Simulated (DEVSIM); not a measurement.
System: TiN/AlN/p-Ge capacitor, at 300 K.

```tsv
layer (left to right)	material	thickness (nm)	Na (cm⁻³)
1	AlN	2.20	-
2	Ge	4600	1.7e16
```

Metal gate on the left, work function 4.7 eV. Fixed charge at the semiconductor interface 0 cm⁻² (in units of +e); no interface traps.

The device is made up for the run: typed textbook-type constants, with dimensions and the other settings drawn at random. Values at 300 K.

```tsv
parameter	AlN	Ge
gap (eV)	6.1	0.664
affinity (eV)	1.9	4
permittivity	8.5	16
Nc (cm⁻³)	-	1.04e19
Nv (cm⁻³)	-	6e18
```

DEVSIM, 1D Poisson equation in equilibrium, Boltzmann statistics, complete ionisation; no quantum confinement or tunnelling. Metal contacts follow the ideal Schottky-Mott rule: no Fermi-level pinning, no interface dipoles.

Task: Tabulate band edges, carrier densities and field at 0.45 V on the gate.

Result: Energies count from the Fermi level of the right contact; mesh points crowd at the junctions.

```tsv
x (μm)	Ec (eV)	Ev (eV)	n (cm⁻³)	p (cm⁻³)	field (V/cm)
0.000	2.350	-3.750	< 1e2	< 1e2	55000
0.0008516	2.355	-3.745	< 1e2	< 1e2	55000
0.001662	2.359	-3.741	< 1e2	< 1e2	55000
0.002561	0.263	-0.401	3.9e14	1.1e12	29000
0.005246	0.271	-0.393	2.9e14	1.5e12	29000
0.009903	0.284	-0.380	1.7e14	2.5e12	28000
0.01972	0.311	-0.353	6.3e13	7.0e12	26000
0.05094	0.383	-0.281	3.9e12	1.1e14	20000
0.1062	0.465	-0.199	1.6e11	2.7e15	10000
0.2303	0.510	-0.154	2.8e10	1.6e16	590
0.4842	0.512	-0.152	2.6e10	1.7e16	≈ 0
1.292	0.512	-0.152	2.6e10	1.7e16	≈ 0
2.594	0.512	-0.152	2.6e10	1.7e16	≈ 0
3.650	0.512	-0.152	2.6e10	1.7e16	≈ 0
4.258	0.512	-0.152	2.6e10	1.7e16	≈ 0
4.440	0.512	-0.152	2.6e10	1.7e16	≈ 0
4.526	0.512	-0.152	2.6e10	1.7e16	≈ 0
4.566	0.512	-0.152	2.6e10	1.7e16	≈ 0
4.590	0.512	-0.152	2.6e10	1.7e16	≈ 0
4.597	0.512	-0.152	2.6e10	1.7e16	≈ 0
4.600	0.512	-0.152	2.6e10	1.7e16	≈ 0
4.602	0.512	-0.152	2.6e10	1.7e16	≈ 0
```
